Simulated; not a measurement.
We look at the energy of configuration A over configuration B. The value is E(A) − E(B).

Cell A: a periodic stack of composition Ni16Si95B, 3.03 g/cm³, strained in plane, with a, b and their angle held at those of Si (diamond, Fd-3m); spin state with PBE: no moments, k-point mesh 6×6×1.
```yaml
crystal:
  lattice:
    - [7.73573, 0.00000, 0.00024]
    - [-3.86787, 6.69934, -0.00024]
    - [1.93515, -1.11726, 38.21336]
  atoms:
    - { symbol: Si, position: [0.33635, 0.16365, 0.98197] }
    - { symbol: Ni, position: [0.99936, 0.00060, 0.00353] }
    - { symbol: Si, position: [0.16344, 0.33656, 0.01909] }
    - { symbol: Si, position: [0.48949, 0.01051, 0.06302] }
    - { symbol: Ni, position: [0.15286, 0.34714, 0.08274] }
    - { symbol: Si, position: [0.31619, 0.18381, 0.10222] }
    - { symbol: Si, position: [0.14263, 0.35737, 0.14431] }
    - { symbol: Ni, position: [0.30595, 0.19405, 0.16367] }
    - { symbol: Si, position: [0.46945, 0.03055, 0.18333] }
    - { symbol: Si, position: [0.29396, 0.20604, 0.22784] }
    - { symbol: Ni, position: [0.45965, 0.04035, 0.24236] }
    - { symbol: Si, position: [0.12178, 0.37822, 0.26959] }
    - { symbol: B, position: [0.11274, 0.38726, 0.32405] }
    - { symbol: Si, position: [0.26016, 0.23984, 0.34120] }
    - { symbol: Si, position: [0.26438, 0.23562, 0.40340] }
    - { symbol: Si, position: [0.42959, 0.07041, 0.42274] }
    - { symbol: Si, position: [0.41915, 0.08085, 0.48529] }
    - { symbol: Si, position: [0.08210, 0.41790, 0.50758] }
    - { symbol: Si, position: [0.07176, 0.42824, 0.56948] }
    - { symbol: Si, position: [0.23513, 0.26487, 0.58995] }
    - { symbol: Si, position: [0.22474, 0.27526, 0.65191] }
    - { symbol: Si, position: [0.38789, 0.11211, 0.67259] }
    - { symbol: Si, position: [0.37754, 0.12246, 0.73456] }
    - { symbol: Si, position: [0.04080, 0.45920, 0.75505] }
    - { symbol: Si, position: [0.03044, 0.46956, 0.81709] }
    - { symbol: Si, position: [0.19362, 0.30638, 0.83776] }
    - { symbol: Si, position: [0.18326, 0.31674, 0.89987] }
    - { symbol: Si, position: [0.34658, 0.15342, 0.92023] }
    - { symbol: Si, position: [0.33634, 0.66380, 0.98199] }
    - { symbol: Ni, position: [0.99935, 0.50065, 0.00353] }
    - { symbol: Si, position: [0.16328, 0.83650, 0.01917] }
    - { symbol: Si, position: [0.48954, 0.51051, 0.06292] }
    - { symbol: Ni, position: [0.15263, 0.84706, 0.08288] }
    - { symbol: Si, position: [0.31620, 0.68355, 0.10222] }
    - { symbol: Si, position: [0.14248, 0.85733, 0.14448] }
    - { symbol: Ni, position: [0.30596, 0.69370, 0.16367] }
    - { symbol: Si, position: [0.46831, 0.53011, 0.18388] }
    - { symbol: Si, position: [0.29396, 0.70168, 0.22784] }
    - { symbol: Ni, position: [0.45808, 0.53977, 0.24322] }
    - { symbol: Si, position: [0.12305, 0.87741, 0.26378] }
    - { symbol: Si, position: [0.11712, 0.88976, 0.32527] }
    - { symbol: Si, position: [0.26016, 0.69070, 0.34120] }
    - { symbol: Si, position: [0.26438, 0.73029, 0.40340] }
    - { symbol: Si, position: [0.42797, 0.57018, 0.42510] }
    - { symbol: Si, position: [0.41866, 0.58102, 0.48694] }
    - { symbol: Si, position: [0.08366, 0.91855, 0.50704] }
    - { symbol: Si, position: [0.07269, 0.92859, 0.56908] }
    - { symbol: Si, position: [0.23513, 0.76521, 0.58995] }
    - { symbol: Si, position: [0.22474, 0.77547, 0.65191] }
    - { symbol: Si, position: [0.38817, 0.61221, 0.67245] }
    - { symbol: Si, position: [0.37772, 0.62251, 0.73445] }
    - { symbol: Si, position: [0.04071, 0.95920, 0.75515] }
    - { symbol: Si, position: [0.03038, 0.96957, 0.81716] }
    - { symbol: Si, position: [0.19365, 0.80631, 0.83774] }
    - { symbol: Si, position: [0.18328, 0.81670, 0.89984] }
    - { symbol: Si, position: [0.34655, 0.65353, 0.92025] }
    - { symbol: Si, position: [0.83620, 0.16366, 0.98199] }
    - { symbol: Ni, position: [0.49935, 0.00065, 0.00362] }
    - { symbol: Si, position: [0.66350, 0.33672, 0.01917] }
    - { symbol: Si, position: [0.98949, 0.01046, 0.06292] }
    - { symbol: Ni, position: [0.65294, 0.34737, 0.08288] }
    - { symbol: Si, position: [0.81645, 0.18380, 0.10222] }
    - { symbol: Si, position: [0.64267, 0.35752, 0.14448] }
    - { symbol: Ni, position: [0.80630, 0.19404, 0.16367] }
    - { symbol: Si, position: [0.96989, 0.03169, 0.18388] }
    - { symbol: Si, position: [0.79832, 0.20604, 0.22784] }
    - { symbol: Ni, position: [0.96023, 0.04192, 0.24322] }
    - { symbol: Si, position: [0.62259, 0.37695, 0.26378] }
    - { symbol: Si, position: [0.61024, 0.38288, 0.32527] }
    - { symbol: Si, position: [0.80930, 0.23984, 0.34120] }
    - { symbol: Si, position: [0.76971, 0.23562, 0.40340] }
    - { symbol: Si, position: [0.92982, 0.07203, 0.42510] }
    - { symbol: Si, position: [0.91898, 0.08134, 0.48694] }
    - { symbol: Si, position: [0.58145, 0.41634, 0.50704] }
    - { symbol: Si, position: [0.57141, 0.42731, 0.56908] }
    - { symbol: Si, position: [0.73479, 0.26487, 0.58995] }
    - { symbol: Si, position: [0.72453, 0.27526, 0.65191] }
    - { symbol: Si, position: [0.88779, 0.11183, 0.67245] }
    - { symbol: Si, position: [0.87749, 0.12228, 0.73445] }
    - { symbol: Si, position: [0.54080, 0.45929, 0.75515] }
    - { symbol: Si, position: [0.53043, 0.46962, 0.81716] }
    - { symbol: Si, position: [0.69369, 0.30635, 0.83774] }
    - { symbol: Si, position: [0.68330, 0.31672, 0.89984] }
    - { symbol: Si, position: [0.84647, 0.15345, 0.92025] }
    - { symbol: Si, position: [0.83631, 0.66369, 0.98194] }
    - { symbol: Ni, position: [0.49940, 0.50064, 0.00353] }
    - { symbol: Si, position: [0.66350, 0.83650, 0.01917] }
    - { symbol: Si, position: [0.98949, 0.51051, 0.06292] }
    - { symbol: Ni, position: [0.65295, 0.84705, 0.08288] }
    - { symbol: Si, position: [0.81624, 0.68376, 0.10246] }
    - { symbol: Si, position: [0.64267, 0.85733, 0.14448] }
    - { symbol: Ni, position: [0.80600, 0.69400, 0.16409] }
    - { symbol: Si, position: [0.96989, 0.53011, 0.18388] }
    - { symbol: Si, position: [0.79544, 0.70456, 0.22763] }
    - { symbol: Ni, position: [0.96023, 0.53977, 0.24322] }
    - { symbol: Si, position: [0.62259, 0.87741, 0.26378] }
    - { symbol: Si, position: [0.61024, 0.88976, 0.32527] }
    - { symbol: Si, position: [0.77624, 0.72376, 0.34300] }
    - { symbol: Si, position: [0.76588, 0.73412, 0.40507] }
    - { symbol: Si, position: [0.92982, 0.57018, 0.42510] }
    - { symbol: Si, position: [0.91898, 0.58102, 0.48694] }
    - { symbol: Si, position: [0.58145, 0.91855, 0.50705] }
    - { symbol: Si, position: [0.57141, 0.92859, 0.56908] }
    - { symbol: Si, position: [0.73510, 0.76490, 0.58949] }
    - { symbol: Si, position: [0.72473, 0.77527, 0.65159] }
    - { symbol: Si, position: [0.88778, 0.61222, 0.67245] }
    - { symbol: Si, position: [0.87748, 0.62252, 0.73446] }
    - { symbol: Si, position: [0.54081, 0.95919, 0.75514] }
    - { symbol: Si, position: [0.53045, 0.96955, 0.81714] }
    - { symbol: Si, position: [0.69363, 0.80637, 0.83778] }
    - { symbol: Si, position: [0.68327, 0.81673, 0.89987] }
    - { symbol: Si, position: [0.84655, 0.65345, 0.92022] }
```

Cell B: a periodic stack of composition Ni16Si95B, 3.03 g/cm³, strained in plane, with a, b and their angle held at those of Si (diamond, Fd-3m); spin state with PBE: no moments, k-point mesh 6×6×1.
```xyz
112
Lattice="7.7357 0.0000 0.0003 -3.8679 6.6993 -0.0003 1.9357 -1.1176 38.2560" Properties=species:S:1:pos:R:3 pbc="T T T"
Si     3.8697    -0.0011    37.5219
Ni    -0.0005    -0.0001     0.0940
Si    -0.0005     2.2334     0.6872
Si     3.8678     0.0000     2.3651
Ni     0.0001     2.2331     3.1259
Si     1.9338     1.1167     3.8662
Si     0.0008     2.2327     5.4787
Ni     1.9345     1.1162     6.2187
Si     3.8688    -0.0005     6.9818
Si     1.9349     1.1160     8.6582
Ni     3.8695    -0.0009     9.2509
Si    -0.0001     2.2332    10.0786
Si     0.0003     2.2329    12.4388
Si     1.9358     1.1155    13.2097
Si     1.9356     1.1156    15.5811
Si     3.8683    -0.0002    16.3701
Si     3.8616     0.0036    18.7343
Si     0.0224     2.2202    19.5702
Si     0.1901     2.1233    21.9408
B      1.9351     1.1159    22.6180
Si     1.9349     1.1160    24.6868
Si     3.8241     0.0253    25.6756
Si     3.8534     0.0083    28.0451
Si     0.0038     2.2309    28.8602
Si     0.0021     2.2319    31.2267
Si     1.9344     1.1163    32.0168
Si     1.9342     1.1164    34.3885
Si     3.8692    -0.0008    35.1622
Si     1.9352     3.3497    37.5219
Ni    -1.9349     3.3502     0.0941
Si    -1.9351     5.5829     0.6878
Si     1.9342     3.3498     2.3632
Ni    -1.9342     5.5828     3.1267
Si     0.0001     4.4663     3.8651
Si    -1.9334     5.5826     5.4791
Ni     0.0009     4.4660     6.2168
Si     1.9345     3.3498     6.9818
Si     0.0020     4.4662     8.6568
Ni     1.9349     3.3499     9.2508
Si    -1.9330     5.5810    10.0783
Si    -1.9320     5.5798    12.4387
Si    -0.0024     4.4627    13.2259
Si    -0.0066     4.4605    15.6020
Si     1.9355     3.3475    16.3699
Si     1.9353     3.3401    18.7341
Si    -1.9326     5.6063    19.5701
Si    -1.9327     5.8002    21.9406
Si    -0.0245     4.4507    22.5888
Si     0.0106     4.4712    24.9440
Si     1.9349     3.2975    25.6754
Si     1.9347     3.3316    28.0449
Si    -1.9332     5.5858    28.8601
Si    -1.9334     5.5841    31.2265
Si     0.0052     4.4686    32.0026
Si     0.0027     4.4675    34.3777
Si     1.9341     3.3508    35.1621
Si     7.7363    -0.0011    37.5223
Ni     3.8673     0.0003     0.0967
Si     3.8672     2.2341     0.6881
Si     7.7357    -0.0002     2.3636
Ni     3.8677     2.2333     3.1271
Si     5.8018     1.1165     3.8654
Si     3.8683     2.2328     5.4794
Ni     5.8024     1.1159     6.2172
Si     7.7359    -0.0005     6.9821
Si     5.8028     1.1149     8.6572
Ni     7.7360    -0.0009     9.2512
Si     3.8699     2.2332    10.0787
Si     3.8714     2.2329    12.4390
Si     5.8036     1.1204    13.2262
Si     5.8034     1.1252    15.6024
Si     7.7384    -0.0002    16.3703
Si     7.7447     0.0036    18.7344
Si     3.8482     2.2202    19.5704
Si     3.6802     2.1233    21.9409
Si     5.8030     1.1455    22.5892
Si     5.8028     1.1049    24.9444
Si     7.7814     0.0253    25.6758
Si     7.7518     0.0083    28.0452
Si     3.8656     2.2309    28.8604
Si     3.8670     2.2319    31.2269
Si     5.8023     1.1109    32.0030
Si     5.8021     1.1136    34.3780
Si     7.7349    -0.0007    35.1625
Si     5.8030     3.3490    37.5159
Ni     1.9338     3.3502     0.0940
Si     1.9340     5.5828     0.6877
Si     5.8016     3.3498     2.3637
Ni     1.9340     5.5827     3.1264
Si     3.8676     4.4664     3.8655
Si     1.9346     5.5824     5.4787
Ni     3.8682     4.4661     6.2172
Si     5.8023     3.3494     6.9793
Si     3.8678     4.4662     8.6572
Ni     5.8027     3.3491     9.2471
Si     1.9349     5.5823    10.0888
Si     1.9358     5.5817    12.4543
Si     3.8739     4.4627    13.2259
Si     3.8778     4.4605    15.6021
Si     5.8033     3.3488    16.4333
Si     5.8032     3.3489    18.8243
Si     1.9353     5.5820    19.5073
Si     1.9351     5.5821    21.8724
Si     3.8947     4.4507    22.5890
Si     3.8592     4.4712    24.9442
Si     5.8028     3.3491    25.7201
Si     5.8026     3.3492    28.0821
Si     1.9347     5.5823    28.8079
Si     1.9345     5.5824    31.1902
Si     3.8637     4.4686    32.0029
Si     3.8657     4.4675    34.3780
Si     5.8021     3.3495    35.1530
```

Plane-wave PAW calculations with the program, its default PAW set, cutoff 420 eV, 500 eV for r2SCAN. The structures are at rest with PBE, within the held lattices; other levels are single points on them. Neutral cells; Fermi-Dirac smearing of at most 0.10 eV in the solids, energies taken to zero width. The in-plane vectors are held as stated. The third vector of each cell is kept from the CHGNet start and wasn't relaxed with PBE, so the stacks can be slightly strained along it at both levels. Larger cells are relaxed from a start prepared with the learned potential CHGNet, on a coarser mesh till forces fall under 0.03 eV/Å, which some starts already meet. A dispersion term (D3(BJ), or D4 for r2SCAN) was computed beside these levels and is taken off wherever the name lacks it. The PAW files were made for PBE and serve at the other functionals too. Space groups of crystals are read within 0.01 Å. No zero-point or thermal terms. Cells are local rest points, mostly with their start's symmetry. Values are for these cell sizes. Cell A has symmetry Cm within 0.02 Å and got no random move, so less symmetric positions, which may lie lower, weren't tried. Cell B has symmetry Cm within 0.02 Å and got no random move, so less symmetric positions, which may lie lower, weren't tried.

**Question.** Estimate the value that PBE returns for this input.

**Answer.** -0.18 eV for A less B, so A lies lower.

**Question.** How does the value move with the functional?

**Answer.** 
```json
[
 {"Method": "r2SCAN", "value (eV)": "-0.23", "less PBE": "-0.05"}
]
```

The levels shown span 0.05 eV, from r2SCAN (-0.23) to PBE (-0.18).
